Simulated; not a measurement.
## Hypothetical P6_3/mmc SiS2, element substitutions

Start from SiS₂ in the 2H-MoS2 type structure (space group P6_3/mmc, No. 194; a hypothetical phase, not in the database extracts checked; layered, stacked along the Cartesian z axis).

Space group P6₃/mmc (No. 194); a = 3.1791 Å, b = 3.1791 Å, c = 11.3153 Å, α = 90.00°, β = 90.00°, γ = 120.00°

| atom | site | symmetry | x | y | z |
|---|---|---|---|---|---|
| Si | 2c | -6m2 | 0.3333 | 0.6667 | 0.2500 |
| S | 4f | 3m. | 0.6667 | 0.3333 | 0.1215 |

Each row replaces one element on all its sites; cell and atoms are relaxed.

The values are results of an electronic-structure code, PBEsol-D3(BJ), PAW, cutoff 420 eV, no SOC, not measurements.

```
change      density   c/a ratio
-------  ----------  ----------
base     3.09 g/cm³       3.559
Si → H   2.92 g/cm³       2.741
Si → Pb  (withheld)  (withheld)
Si → Pt  8.75 g/cm³       3.015
```

Question: Some entries are withheld; estimate them.

Answer: 
- Si → Pb, density: 6.95 g/cm³
- Si → Pb, c/a ratio: 2.844

Whether these cells are dynamically stable was not tested. As relaxed here, HS2, PbS2 and PtS2 are hypothetical phases, not in the database extracts checked. All final runs are without spin polarisation. HS2 and PbS2 changed shape or symmetry markedly on relaxing and may have left the parent's structure type. PtS2 has a high density of states at the Fermi level and may be magnetic at this level.
